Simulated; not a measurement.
The reference is ZnInGaO4 (space group R3m, No. 160).

```yaml
crystal:
  lattice:
    - [1.67802, 0.96880, 8.70383]
    - [-1.67802, 0.96880, 8.70383]
    - [0.00000, -1.93761, 8.70383]
  atoms:
    - { symbol: In, position: [0.99692, 0.99692, 0.99692] }
    - { symbol: Ga, position: [0.21295, 0.21295, 0.21295] }
    - { symbol: Zn, position: [0.78120, 0.78120, 0.78120] }
    - { symbol: O, position: [0.13648, 0.13648, 0.13648] }
    - { symbol: O, position: [0.87896, 0.87896, 0.87896] }
    - { symbol: O, position: [0.28877, 0.28877, 0.28877] }
    - { symbol: O, position: [0.70473, 0.70473, 0.70473] }
```

Cartesian axes are those of the cell as printed.

All numbers come from an electronic-structure code, PBE, PAW, cutoff 420 eV, no spin-orbit coupling.

The change: uniaxial strain ε_xx = −1.04 %, all other strain components held at zero, atoms relaxed at fixed cell.

Task: Predict the stress tensor and what it implies for the stiffness.

Result: Stress of the strained cell less that of the base (GPa, compression positive):
```
   2.48    0.00    0.00
   0.00    1.32   -0.09
   0.00   -0.09    1.18
```

Then −Δσ_ii/ε with ε = -0.0104 gives relaxed-ion elastic constants: C11 ≈ 239 GPa, C12 ≈ 127 GPa and C13 ≈ 113 GPa.

Stability against distortions was not tested.
